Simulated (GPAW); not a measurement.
## Quick settings and what they miss: a sheet of PbO (4 atoms in the cell)

Self-consistent single point.

```xyz
4
Lattice="3.9645 0.0000 0.0000 0.0000 3.9645 0.0000 0.0000 0.0000 16.3659" Properties=species:S:1:pos:R:3 pbc="T T T"
Pb     2.0015     0.0181     9.3339
Pb     0.0130     2.0000     7.0233
O      0.0005    -0.0484     8.1853
O      1.9495     1.9948     8.1893
```

Method of the run: PBE, GPAW PAW datasets PBE (gpaw-data 1.0.1) (plane waves; GPAW 25.7.0).

Base settings: mode = pw; ecut = 950 eV; xc = PBE; kpts = 5 5 1; mesh shift (steps) = 0 0 0; occupations.name = fermi-dirac; occupations.width = 0.05 eV; nbands = -8; convergence.density = 1e-05 e/electron; convergence.energy = 1e-05 eV/electron; symmetry.symmorphic = false; symmetry.tolerance = 0.0005.

Tight run (finer mesh or higher cutoff; not a proven limit): ecut: 950 eV → 1330 eV; kpts: 5 5 1 → 7 7 1; nbands: -8 → -4; convergence.density: 1e-05 e/electron → 3e-07 e/electron; convergence.energy: 1e-05 eV/electron → 3e-11 eV/electron; convergence.eigenstates: default → 3e-15; convergence.bands: default → -2. It gave top of the valence band (on the code's own zero) -1.60 eV; gap on the k-point mesh 2.55 eV; pressure averaged over the cell with its vacuum 1.73 GPa; largest force (vector length) 1.225 eV/Å.

Quick runs, as changes from the base:
- A: the base itself
- B: ecut: 950 eV → 570 eV; kpts: 5 5 1 → 1 1 1; nbands: -8 → -4; convergence.bands: default → -2
- C: ecut: 950 eV → 475 eV; kpts: 5 5 1 → 4 4 1; nbands: -8 → -4; convergence.bands: default → -2
- D: ecut: 950 eV → 760 eV; kpts: 5 5 1 → 2 2 1; occupations.width: 0.05 eV → 0.136 eV; nbands: -8 → -4; convergence.bands: default → -2
- E: ecut: 950 eV → 475 eV; xc: PBE → LDA; kpts: 5 5 1 → 2 2 1; occupations.width: 0.05 eV → 0.5 eV; nbands: -8 → -4; convergence.bands: default → -2; potentials: GPAW PAW datasets LDA (gpaw-data 1.0.1) [LDA (Perdew-Wang 92)]

Energies are extrapolated to zero smearing width, which holds to low order in the width alone.

Dashes: gap of A, not listed; gap of B, left out as unsure on this mesh; time of B, E, under 30 s; energy of E, another energy zero.

Gaps are read on each run's own mesh, which may miss the band edges.

† marks runs with another functional, U, potentials or spin treatment: their distance from the tight run is not a convergence error alone.

The count of work is k-points × plane waves × bands × iterations; it is no time. Core times come from one kind of shared machine and are given to one figure; runs under 30 s give none.

The starting cell was generated: these elements placed on a structure prototype, without a prior relaxation; it need not be a known phase or ordering of this composition. Its atoms were displaced at random. Spin-orbit coupling is off. In the base run, forces exceed 1 eV/Å.

| run | energy less tight (meV/atom) | largest miss in a force vector (eV/Å) | gap on the mesh less tight (eV) | count of work / tight | core time / tight (rough) |
|---|---|---|---|---|---|
| A | 0.5 | 0.002 | – | 0.15 | 0.1 |
| B | 814.8 | 0.490 | – | 0.0023 | – |
| C | 310.6 | 0.039 | -0.011 | 0.031 | 0.03 |
| D | 31.2 | 0.037 | -0.001 | 0.031 | 0.04 |
| E† | – | 0.851 | -0.077 | 0.016 | – |

Among the runs at the tight run's level, the energy misses run from 0.5 to 814.8 meV/atom.

Left out of this page: 1 run of the series outside the window shown, repeating another row's setting, or not comparable.
